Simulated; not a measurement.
A structure of SnSe2 on SnSe2 (SnSe2 octahedral (1T); facing Se atop Se, which symmetry holds and which is mostly a maximum against sliding) off equilibrium:

```
CELL_PARAMETERS angstrom
      3.82388     0.00000     0.00000
     -1.91194     3.31158     0.00000
      0.00000     0.00000    27.66000
ATOMIC_POSITIONS crystal
  Se 0.66667 0.33333 0.32538
  Sn 0.00000 0.00000 0.38286
  Se 0.33333 0.66667 0.44035
  Se 0.33333 0.66667 0.55965
  Sn 0.66667 0.33333 0.61714
  Se 0.00000 0.00000 0.67462
```

These are PBE+D3(BJ) (plane waves to 420 eV, PAW) values and carry that method's errors. Spin–orbit coupling is left out. Its k-point mesh 9×9×1, Fermi–Dirac width 0.01 eV. A dipole correction is on.

Task: What forces act on the atoms (eV/Å, in the order given)?

Result: 
```tsv
atom	Fx	Fy	Fz
Se1	0.000	0.000	-0.136
Sn2	0.000	0.000	-0.066
Se3	0.000	0.000	-0.043
Se4	0.000	0.000	0.043
Sn5	0.000	0.000	0.066
Se6	0.000	0.000	0.136
```
